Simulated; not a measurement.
Adsorption energy and surface dipole of Cl on the 1x1 (111) surface of ScAl3 (cut with top plane 3 Al + Sc), one in a 1x1 cell, started at the site 'hollow Al-Al-Sc over Al at depth 4.9 Å', worked from the runs' numbers; total energies count from the potentials' own zero.

Host crystal: ScAl3, a metal or without a clear band gap (PBE).

Calculation: PBE (plane waves to 420 eV, PAW).

Slab: 17 atoms including the Cl, 7.4 Å thick at the start under the adsorbate (thin: gaps and levels are the slab's own); k 6x6x1, smearing 0.1 eV, dipole-corrected; 8 atoms held, the rest relaxed; symmetry of the start imposed; no spin, no spin-orbit, no U, no dispersion correction. At the end Cl is still in the hollow, 2.55 Å from Sc and 2.61 Å from each of two Al. In PBE it is, or lies within 0.03 eV of, the lowest of the starts that converged.

| quantity | value |
|---|---|
| slab with the adsorbate | -16077.804 eV |
| clean slab, same cell and mesh | -14996.012 eV |
| reference, ½ Cl2(g) | -1079.444 eV |
| area of the cell | 29.20 Å² |
| change of the step from the bottom to the top vacuum level | 0.209 eV |

Task: What is the adsorption energy against this reference?

Result: E(slab + adsorbate) − E(slab) − E(reference) = -2.35 eV, so in this state the adsorbate is more stable than in the reference, at a coverage of 3.42 a nm².

Task: What dipole does adsorption add to the slab along the outward normal (Helmholtz relation, ε₀ = 0.005526 e/(V·Å))?

Result: p = −ε₀·A·ΔV = -0.034 e·Å = -0.16 D; its negative end points to the vacuum, which raises the vacuum level.
